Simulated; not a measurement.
Input:

End structure of the (11-22) surface of hexagonal (lonsdaleite) Si in its 1x1 cell, outermost plane spacing 1.23 Å in the ideal cut (in the relaxation 4 Si–Si bonds formed):

```yaml
crystal:
  lattice:
    - [6.67100, 0.00000, 0.00000]
    - [0.00000, 7.43946, 0.00000]
    - [0.00000, 0.00000, 27.50000]
  atoms:
    - { symbol: Si, position: [0.07021, 0.52247, 0.33311] }
    - { symbol: Si, position: [0.42979, 0.02247, 0.33311] }
    - { symbol: Si, position: [0.13280, 0.20567, 0.33966] }
    - { symbol: Si, position: [0.36720, 0.70567, 0.33966] }
    - { symbol: Si, position: [0.70804, 0.58238, 0.35521] }
    - { symbol: Si, position: [0.79196, 0.08238, 0.35521] }
    - { symbol: Si, position: [0.66748, 0.31852, 0.40302] }
    - { symbol: Si, position: [0.83252, 0.81852, 0.40302] }
    - { symbol: Si, position: [0.16901, 0.71486, 0.41547] }
    - { symbol: Si, position: [0.33099, 0.21486, 0.41547] }
    - { symbol: Si, position: [0.16716, 0.44571, 0.46232] }
    - { symbol: Si, position: [0.33284, 0.94571, 0.46232] }
    - { symbol: Si, position: [0.66588, 0.85588, 0.47776] }
    - { symbol: Si, position: [0.83412, 0.35588, 0.47776] }
    - { symbol: Si, position: [0.66588, 0.58221, 0.52224] }
    - { symbol: Si, position: [0.83412, 0.08221, 0.52224] }
    - { symbol: Si, position: [0.16716, 0.99239, 0.53768] }
    - { symbol: Si, position: [0.33284, 0.49239, 0.53768] }
    - { symbol: Si, position: [0.16901, 0.72324, 0.58453] }
    - { symbol: Si, position: [0.33099, 0.22324, 0.58453] }
    - { symbol: Si, position: [0.66748, 0.11957, 0.59698] }
    - { symbol: Si, position: [0.83252, 0.61957, 0.59698] }
    - { symbol: Si, position: [0.70804, 0.85571, 0.64479] }
    - { symbol: Si, position: [0.79196, 0.35571, 0.64479] }
    - { symbol: Si, position: [0.13280, 0.23243, 0.66034] }
    - { symbol: Si, position: [0.36720, 0.73243, 0.66034] }
    - { symbol: Si, position: [0.07021, 0.91562, 0.66689] }
    - { symbol: Si, position: [0.42979, 0.41562, 0.66689] }
```

Set-up: 28 atoms, 11.1 Å thick at the start; mesh 4x4x1; 0.025 eV smearing; dipole correction on; all atoms relaxed; symmetry of the start imposed; no spin (no spin-polarised run to compare, though such a face may carry moments), no spin-orbit, no U. The slab shows no gap over 0.04 eV on its mesh.

Problem. What surface energy (mean of both faces) does PBE run with an electronic-structure code give?

Solution. 1.44 J/m²

Problem. Give the work function of the top face at the level PBE.

Solution. 4.29 eV
